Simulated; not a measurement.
A self-consistent single point of a (001) slab of N2 (cut from a parent of space group no. 205; 8 atoms in the cell) with the unnamed code.

Level of theory: revPBE, PAW files made with PBE (plane waves; the unnamed code).

The change in words: vacuum of 3 angstrom (first run: 16 Å). Reference geometry:
```yaml
crystal:
  lattice:
    - [5.56052, 0.00000, 0.00000]
    - [0.00000, 5.56052, 0.00000]
    - [0.00000, 0.00000, 19.41860]
  atoms:
    - { symbol: N, position: [0.06937, 0.05822, 0.59356] }
    - { symbol: N, position: [0.93581, 0.94443, 0.55206] }
    - { symbol: N, position: [0.44972, 0.93745, 0.44337] }
    - { symbol: N, position: [0.55624, 0.05510, 0.41354] }
    - { symbol: N, position: [0.55719, 0.43633, 0.55521] }
    - { symbol: N, position: [0.43701, 0.55366, 0.59044] }
    - { symbol: N, position: [0.93366, 0.56311, 0.40926] }
    - { symbol: N, position: [0.06099, 0.45171, 0.44257] }
```

Reference input (self-consistent single point, DFT, revPBE, plane waves, PAW files made with PBE): basis.ecutwfc = 420 eV; kpoints.mp_grid.grid = 5 5 1; hamiltonian.xc = revpbe; hamiltonian.pseudopotentials = {kind: paw} (an earlier, softer set of the program's PAW files); scf.occupations.method = gaussian; scf.occupations.width = 0.1 eV. This run's input differs from it in these lines:

Unnamed-code input:
```diff
@@ -4,12 +4,12 @@
     - [0.000000, 5.560520, 0.000000]
-    - [0.000000, 0.000000, 19.418600]
+    - [0.000000, 0.000000, 6.578829]
   atoms:
-    - { symbol: N, position: [0.069369, 0.058215, 0.593559] }
-    - { symbol: N, position: [0.935809, 0.944430, 0.552057] }
-    - { symbol: N, position: [0.449724, 0.937449, 0.443367] }
-    - { symbol: N, position: [0.556238, 0.055100, 0.413541] }
-    - { symbol: N, position: [0.557194, 0.436325, 0.555208] }
-    - { symbol: N, position: [0.437010, 0.553659, 0.590445] }
-    - { symbol: N, position: [0.933663, 0.563109, 0.409260] }
-    - { symbol: N, position: [0.060993, 0.451712, 0.442573] }
+    - { symbol: N, position: [0.069369, 0.058215, 0.771996] }
+    - { symbol: N, position: [0.935809, 0.944430, 0.649495] }
+    - { symbol: N, position: [0.449724, 0.937449, 0.328677] }
+    - { symbol: N, position: [0.556238, 0.055100, 0.240640] }
+    - { symbol: N, position: [0.557194, 0.436325, 0.658796] }
+    - { symbol: N, position: [0.437010, 0.553659, 0.762804] }
+    - { symbol: N, position: [0.933663, 0.563109, 0.228004] }
+    - { symbol: N, position: [0.060993, 0.451712, 0.326333] }
 basis:
```

The program printed (abridged):

```
SCF iter   1: F=—  HF=-3082.978975 eV  |F-HF|=—  |Δ(HF+E_count)|=         —  Δρ=7.96e-2  dr2=6.55e0  ethr=3.10e-3  ⟨swp⟩=5.5  Hψ=1567  notcnv=0
all-band conjugate gradients solve this SCF's bands
preconditioner: auto → Resta (q_TF=auto, 2.081 Å⁻¹)
SCF iter   2: F=—  HF=-3081.016296 eV  |F-HF|=—  |Δ(HF+E_count)|=    1.96e0  Δρ=3.62e-2  dr2=1.16e0  ethr=3.10e-3  ⟨swp⟩=2.0  Hψ=806  notcnv=0  defer=26
   [... lines left out ...]
SCF iter   8: F=—  HF=-3080.633570 eV  |F-HF|=—  |Δ(HF+E_count)|=   1.17e-4  Δρ=3.39e-5  dr2=2.91e-6  ethr=1.10e-7  ⟨swp⟩=2.5  Hψ=580  notcnv=0  defer=26
SCF iter   9: F=—  HF=-3080.633570 eV  |F-HF|=—  |Δ(HF+E_count)|=   5.54e-7  Δρ=1.88e-5  dr2=8.37e-7  ethr=7.27e-9  ⟨swp⟩=2.0  Hψ=542  notcnv=0  defer=26
SCF iter  10: F=—  HF=-3080.633570 eV  |F-HF|=—  |Δ(HF+E_count)|=   1.69e-7  Δρ=7.64e-6  dr2=1.28e-7  ethr=2.09e-9  ⟨swp⟩=2.0  Hψ=580  notcnv=0  defer=26
SCF iter  11: F=-3080.633570 eV  HF=-3080.633570 eV  |F-HF|=1.67e-8  |Δ(HF+E_count)|=   2.05e-8  Δρ=2.90e-6  dr2=2.28e-8  ethr=2.50e-10  ⟨swp⟩=9.5  Hψ=1402  notcnv=0
SCF 1 converged in 11 iterations: F = -3080.633570 eV  dr2 = 2.28e-8
Free energy (F): -3080.633570 eV
Internal energy: -3080.633570 eV  (E = F + TS)
E sigma→0 (E₀):  -3080.633570 eV
Fermi energy:    -2.807466 eV
--- Forces (eV/Å), atoms counted from 1 ---
  atom   1  N     -7.61517575    -6.48444837    -8.16642548
  atom   2  N      7.60924555     6.47954678     8.30741993
  atom   3  N     -4.63311871    -5.09317269     4.46495279
  atom   4  N      4.60570350     5.11063977    -4.60457164
  atom   5  N     -3.59844365     3.52673020     3.73521968
  atom   6  N      3.61630518    -3.51414344    -3.60191680
  atom   7  N      2.88592629    -2.52345732     2.54245840
  atom   8  N     -2.87047017     2.49823946    -2.67711095
--- Stress (GPa, compression-positive) ---
       -4.724782       1.833070      -6.435084
        1.833070      -2.558540      -7.042302
       -6.435084      -7.042301      -5.662623
  P = ⅓ Tr σ = -4.3153 GPa (-43.153 kbar)
  The stress holds the Pulay correction. Without it, at fixed plane waves, as pw.x and ABINIT print it: P = -4.4892 GPa
```

The run converged in 11 iterations. Against the reference run the free energy stays essentially unchanged (within 1 meV/atom), the largest force hardly changes (12.987 to 12.996 eV/Å) and the gap on the mesh goes from 6.225 to 6.214 eV.

The starting cell comes from a database of computed structures (which also holds hypothetical and non-ambient phases and stackings), without a prior relaxation at this level. The slab is cut from that crystal, and its faces are unrelaxed. Its atoms were displaced at random. Spin polarisation is off, which suits the whole, closed-shell N2 molecules of this slab. No dispersion correction was used, so revPBE misses most of the attraction between slabs across the vacuum, and the small change in energy doesn't show that 3 Å would be enough with such a correction. Forces in this geometry exceed 1 eV/Å.
